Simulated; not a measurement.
LiNbO3: transverse stress against strain

LiNbO3 (R3c, 10.897 Å³/atom and stress up to 0.01 GPa in the relaxed cell, c along z) under a strain ε along a direction in the basal plane (axis x), the other axes held. PBE in a plane-wave DFT program (PAW, default set), 420 eV, 8×8×8 Γ-centred mesh, Fermi-Dirac smearing 0.05 eV; ions are relaxed, or left where forces stay under 0.02 eV/Å, within the symmetry of each cell. Stress is positive for a compressed cell.

Here s stands for strain and y for stress zz.

```csv
strain (%),stress zz (GPa)
-3.00,?
-1.50,0.96
-0.75,0.46
0.00,0.01
0.75,-0.41
1.50,-0.80
```

Fit y of the 5 rows that show it with a straight line. Means: s 0, y 0.044. About the means, the sum of products is -3.2925 and the sum of squares of s is 5.6250; the slope is their ratio. Least squares gives y = 0.044 - 0.5853·s. Residuals (row less fit): 0.038, -0.023, -0.034, -0.015, 0.034; standard error 0.039 (degrees of freedom: 3). The slope gives the elastic constant C13 = 59 ± 2 GPa (± standard error of the fit, which holds the terms cut off).

Question: Estimate the missing y (s = -3.00); what did the run itself give?

Answer: y = 0.044 - 0.5853 × (-3.00) = 1.800 GPa. The calculation gives 2.05 GPa, 0.250 GPa above the prediction (8.8 % of the range of y in the table once this value is filled in). The row lies outside the fitted rows, so this is an extrapolation. From the scatter of the fitted rows alone, a prediction at this place has a standard error of 0.065 GPa, so the miss is 3.8 times that.

A polynomial of degree 2 through the 8 other runs of the series gives 2.05 there, so most of the miss is curvature that the fit leaves out. The start is a measured cell from the literature; how it stands against other phases or cation orders wasn't checked. Rows are the converged runs of the series near zero and its far end; series whose fitted rows scatter by over a few per cent of the range, as at a crossing or softening among them, aren't shown in this form, nor equations of state whose B0' disagrees with the runs' pressures. Most that stay on the fit to the last digits aren't either.
